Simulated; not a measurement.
Subject: the formation energy of BeS (P6₄22) from the elements. Reaction: S (Fddd) + Be (hcp) → BeS (P6₄22). A negative value means that the right-hand side lies lower. The value is per atom of the solid.

BeS (P6₄22), 6 atoms in the cell; this is a structure built by hand that this text hasn't matched to a measured one, k-point mesh 12×12×6 on the run's own vectors.
```
CELL_PARAMETERS angstrom
      3.40620     0.00000     0.00000
     -1.70310     2.94986     0.00000
      0.00000     0.00000     7.71878
ATOMIC_POSITIONS crystal
  Be 0.50000 0.00000 0.33333
  Be 0.00000 0.50000 0.66667
  Be 0.50000 0.50000 0.00000
  S  0.49999 0.00000 0.83333
  S  0.00000 0.49999 0.16667
  S  0.50001 0.50001 0.50000
```

S (Fddd), 32 atoms in the cell, k-point mesh 4×4×4 on the run's own vectors. Conventional cell: a = 10.321 Å, b = 12.692 Å, c = 24.375 Å, α = 90.00°, β = 90.00°, γ = 90.00°.

Be (hcp, P6₃/mmc), 2 atoms in the cell, k-point mesh 30×30×16 on the run's own vectors. Conventional cell: a = b = 2.216 Å, c = 3.496 Å, α = β = 90.00°, γ = 120.00°.

Plane-wave PAW calculations with the program, its default PAW set, cutoff 500 eV. The structures are at rest with PBE+D3(BJ); other levels are single points on them. Neutral cells; Fermi-Dirac smearing of at most 0.10 eV in the solids, energies taken to zero width. The lattices are those relaxed with PBE+D3(BJ), so at other levels the solids can be strained. Larger cells are relaxed from a start prepared with the learned potential CHGNet, on a coarser mesh till forces fall under 0.03 eV/Å, which some starts already meet. A dispersion term (D3(BJ), or D4 for r2SCAN) was computed beside these levels and is taken off wherever the name lacks it. Nuclei at rest; no vibrational terms. No structure search was made; lower ones may exist.

Estimate the value that r2SCAN returns for this input.

-0.88 eV/atom, for S (Fddd) + Be (hcp) → BeS (P6₄22).
